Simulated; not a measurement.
ZnO under load in the hexagonal phase with flat Zn–O layers (space group P6_3/mmc; not wurtzite), r2SCAN with spin-orbit coupling, rigid bands. Condition of this run: uniaxial stress along c of 8.8 GPa (compression positive) (the target of the relaxation). Band gap 1.25 eV, N_c = 2.85e18 cm⁻³ and N_v = 2.10e20 cm⁻³ at 300 K, conductivity masses along x (a = (3.50, 0.00, 0.00) Å; b = (-1.75, 3.03, 0.00) Å; c = (0.00, 0.00, 4.18) Å) of 0.229 mₑ (electrons) and 2.91 mₑ (holes). Take k_BT = 0.02585 eV.

Question: A film of it is 3 nm thick, with its normal along the direction named. Estimate the confinement energies in an infinite well.

Answer: ħ²π²/(2m t²) = 0.376 eV·nm²/(m/mₑ × t²) gives 182 meV for electrons and 14.4 meV for holes, so the gap would widen to about 1.45 eV. Finite barriers and nonparabolic bands lower this, and with several valleys or bands the heaviest mass along the normal sets the lowest level, not this average.

Question: What built-in voltage has an abrupt junction with N_A = 1e17 and N_D = 1e17 cm⁻³, all dopants ionised?

Answer: V_bi = E_g/e − (k_BT/e) ln(N_c N_v/(N_A N_D)) = 1.25 − 0.02585 × 11.00 = 0.97 V, for the computed gap.

Question: Find the intrinsic carrier density and the intrinsic Fermi level.

Answer: n_i = √(N_c N_v) exp(−E_g/2k_BT) = 2.45e19 × exp(−24.18) = 7.7e8 cm⁻³. The level lies (k_BT/2) ln(N_v/N_c) = 56 meV from mid-gap (positive towards the conduction band). Each 0.1 eV added to the gap lowers n_i by a factor of 6.9.

Rigid bands with the computed gap; masses take one relaxation time for all states. Geometry: cell and atoms relaxed with PBEsol.
